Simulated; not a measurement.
The parent structure is Si (space group Ia-3, No. 206; a = 6.602 Å). Axes: x, y, z lie along the cube axes.

Level of theory: PBEsol (PAW; 420 eV plane waves; no spin-orbit coupling).

For the base:

```
Quantity                        Result
-----------------------------  -------
Pressure                       0.0 GPa
Shortest interatomic distance  2.340 Å
```

Perturbation: tensile biaxial strain of 0.56 % in the plane normal to [001], as in epitaxy on a mismatched substrate; the out-of-plane cell vector and the atoms relax.

**Question.** What does the calculation give for the pressure, energy relative to the base and shortest interatomic distance after the change?

**Answer.** The pressure (mean of the normal stresses, compression positive) goes from zero to -0.7 GPa; the energy rises by 0.7 meV/atom; the shortest interatomic distance is nearly the same (2.340 Å against 2.341 Å).

No phonon test of stability was made. This is not the structure that Si has at room temperature and ambient pressure.
